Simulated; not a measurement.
## CaNi5: pressure series

Take CaNi5 (space group P6/mmm, No. 191; ferromagnetic; a cell from a computed database, its experimental status unchecked) as the base.

CaNi5 is modelled in the hexagonal space group P6/mmm (No. 191), Pearson symbol hP6. Cell: a = b = 4.8463 Å, c = 3.8772 Å, α = β = 90.00°, γ = 120.00°. Ca on 1a is coordinated by 6 Ni at 2.798 Å and 12 Ni at 3.103 Å and 2 Ca at 3.877 Å. Ni1 on 3g has 8 Ni at 2.391–2.423 Å and 4 Ca at 3.103 Å. Ni2 on 2c is coordinated by 6 Ni at 2.391 Å and 3 Ni at 2.798 Å and 3 Ca at 2.798 Å. (Neighbours: up to the widest gap in distance over summed covalent radii, below 1.35, at either atom.)

Cell and atoms are relaxed at each pressure.

Method: PBEsol, no SOC.

```csv
case,largest site moment,magnetic state,volume per atom
base,0.46 μB,ferromagnetic,13.14 Å³
pressure 0.3 GPa,0.46 μB,ferromagnetic,13.12 Å³
pressure 0.7 GPa,0.45 μB,ferromagnetic,13.08 Å³
pressure 1.5 GPa,0.44 μB,ferromagnetic,13.01 Å³
pressure 3 GPa,0.42 μB,ferromagnetic,12.88 Å³
pressure 5 GPa,0.37 μB,ferromagnetic,12.71 Å³
pressure 7.5 GPa,___,___,___
```

Question: Complete the table.

Answer: 
- pressure 7.5 GPa, largest site moment: 0.00 μB
- pressure 7.5 GPa, magnetic state: non-magnetic
- pressure 7.5 GPa, volume per atom: 12.49 Å³

Other magnetic orders, which the real material may have, were not ruled out. Load acts through the strain it causes; cell and atoms are relaxed under it. Stability against distortions was not tested. No other phases were tried under pressure. Starting moments died away, wholly or in part, for pressure 7.5 GPa; another magnetic solution may exist.
